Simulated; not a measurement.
## BeCo, thickness series

Start from BeCo in the CsCl type structure (space group Pm-3m, No. 221; ferromagnetic).

```xyz
2
Lattice="2.5659 0.0000 0.0000 0.0000 2.5659 0.0000 0.0000 0.0000 2.5659" Properties=species:S:1:pos:R:3 pbc="T T T"
Be     0.0000     0.0000     0.0000
Co     1.2829     1.2829     1.2829
```

Cartesian axes are those of the cell as printed.

Free-standing slabs (2 atom(s) a layer) normal to [110] with 15 Å of vacuum; in-plane cell held at bulk.

Method: PBEsol, PAW, 420 eV (no SOC).

Notes on the quantities. excess energy per area of both faces: slab less bulk energy over the cell's area: twice a surface energy; uncertain by up to 0.2 J/m²; layer's space group: with vacuum.

| case | thickness between the outermost nuclei | excess energy per area of both faces | largest site moment | layer's space group | shortest interatomic distance |
|---|---|---|---|---|---|
| base | – | – | 0.37 μB | – | 2.222 Å |
| 1 layer | – | – | 1.49 μB | Pmmm (No. 47) | 2.222 Å |
| 2 layers | 2.24 Å | 6.0 J/m² | [?] | Pmma (No. 51) | 2.249 Å |
| 3 layers | 3.58 Å | 6.2 J/m² | [?] | Pmmm (No. 47) | 2.196 Å |
| 4 layers | 5.54 Å | 6.2 J/m² | 0.89 μB | Pmma (No. 51) | 2.200 Å |
| 6 layers | 9.13 Å | 6.2 J/m² | 0.90 μB | Pmma (No. 51) | [?] |
| 7 layers | 10.90 Å | 6.2 J/m² | [?] | Pmmm (No. 47) | 2.189 Å |

Task: Fill in the withheld entries from the trend.

Result: 
- 2 layers, largest site moment: 1.09 μB
- 3 layers, largest site moment: 0.78 μB
- 6 layers, shortest interatomic distance: 2.188 Å
- 7 layers, largest site moment: 0.85 μB

The magnetic state is the one reached from the starting moments; the real material's order can differ, and small cells can't hold many antiferromagnetic ones. Slab and bulk use different k-meshes, which limits the precision of the excess energy. No phonon test of stability was made.
